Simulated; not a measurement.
The parent structure is ZrSiO4 (space group I4_1/amd, No. 141; a = 6.6163 Å, c = 5.9767 Å). Axes: x, y, z lie along a, b, c of the conventional cell.

All numbers come from PBEsol, PAW, 420 eV (no spin-orbit coupling).

It is then changed as follows: a pure shear with ε_xz = ε_zx = 0.0041; the atoms relax in the strained cell.

### Question
Predict the stress tensor and what it implies for the stiffness.

### Answer
Stress of the strained cell less that of the base (GPa, compression positive):
```
   0.02    0.00   -0.85
   0.00    0.00    0.00
  -0.85    0.00    0.00
```

Then −Δσ/γ with γ = 2ε = 0.0082 gives relaxed-ion elastic constants: C55 ≈ 104 GPa.

Whether these cells are dynamically stable was not tested.
